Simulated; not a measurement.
# TiC with two functionals, uniaxial strain ε_yy = −0.51 %

Take TiC in the rock salt structure (space group Fm-3m, No. 225; a = 4.333 Å; relaxed with 0.1 eV smearing) as the base. Axes: x, y, z lie along the cube axes.

(Cell as relaxed with PBE.)

Levels (PAW, earlier PAW set): PBE (420 eV, spin-orbit coupling left out); r2SCAN (500 eV, no SOC).

Each level relaxes its own structure.

```json
[
 {"base": "volume per atom", "PBE": "10.17 Å³", "r2SCAN": "10.14 Å³"},
 {"base": "lattice parameter a", "PBE": "4.333 Å", "r2SCAN": "4.329 Å"},
 {"base": "band gap", "PBE": "zero", "r2SCAN": "zero"}
]
```

One thing is altered: uniaxial strain ε_yy = −0.51 %, all other strain components held at zero; the atoms relax in the strained cell.

```csv
quantity,PBE,r2SCAN
"stress (xx, yy, zz, yz, xz, xy; compression positive)","(0.6, 2.7, 0.6, 0.0, 0.0, 0.0) GPa",?
band gap,zero,?
energy relative to the base (free energy F),+0.4 meV/atom,?
```

**Question.** What does r2SCAN give?

**Answer.** 
- stress (xx, yy, zz, yz, xz, xy; compression positive), r2SCAN: (0.7, 2.8, 0.7, 0.0, 0.0, 0.0) GPa
- band gap, r2SCAN: zero
- energy relative to the base (free energy F), r2SCAN: +0.4 meV/atom

The two agree on the band gap and energy relative to the base. Neither level is exact; r2SCAN is the comparison here, not a measurement.

Whether these cells are dynamically stable was not tested. The final runs are not spin-polarised.
